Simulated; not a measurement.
Base system: Mg$_{2}$Si (space group Fm-3m, No. 225; a = 6.3397 Å).

Calculations: unnamed code, r2SCAN, PAW, cutoff 500 eV, spin-orbit coupling left out, earlier PAW set.

For the base:

| Item | Value |
|---|---|
| Band gap | 0.45 eV |
| Density | 2.00 g/cm³ |

It is then changed as follows: cell and atoms relaxed at a pressure of 30 GPa.

Q: How does this affect the band gap and density?

A: The band gap becomes zero (base: 0.45 eV); the density rises by 0.68 g/cm³ (2.00 g/cm³ → 2.68 g/cm³).

Load acts through the strain it causes; cell and atoms are relaxed under it. No phonon test of stability was made. Competing high-pressure phases were not computed. The final runs are not spin-polarised. Gaps under 0.05 eV, about the width of the smearing, are given as zero. The zero or small gap of Mg2Si under pressure 30 GPa can change with the level of theory.
